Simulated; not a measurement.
N on monolayer 1H WS2, one in a 3x3 cell: adsorption energies (eV for each) against ½ N2(g) (plane waves, PAW). Structures relaxed with PBE; the other functionals are single points on them, with slab and gas at the same level. No dispersion, zero-point or thermal terms. Rows are starts at which the adsorbate stayed; left out, since it moved away, changed or didn't bind there, or the run didn't converge: hollow S-S-S; over W at depth 1.6 Å.

Host crystal: monolayer 1H WS2, with a band gap (PBE, scalar-relativistic without spin-orbit coupling).

Model: 28-atom slab, 2x2x1 mesh, Fermi-Dirac 0.01 eV, dipole correction, 1 atoms held, the rest relaxed; each run with such symmetry as its start has; spin-polarised, no spin-orbit, no U, no dispersion correction.

| site | PBE | RPBE | r2SCAN |
|---|---|---|---|
| top S | 3.99 | 4.10 | 3.96 |
| bridge S-S (span 3.2 Å) | 5.12 | 5.32 | 5.34 |

RPBE moves the energies by 0.15 eV on average against PBE and puts 'top S' lowest, as PBE does. Against PBE, r2SCAN slightly lowers the energy at top S but raises that at the bridge (0.09 eV on average with signs kept), and puts 'top S' lowest, as PBE does.

The program is a code for electronic structure.
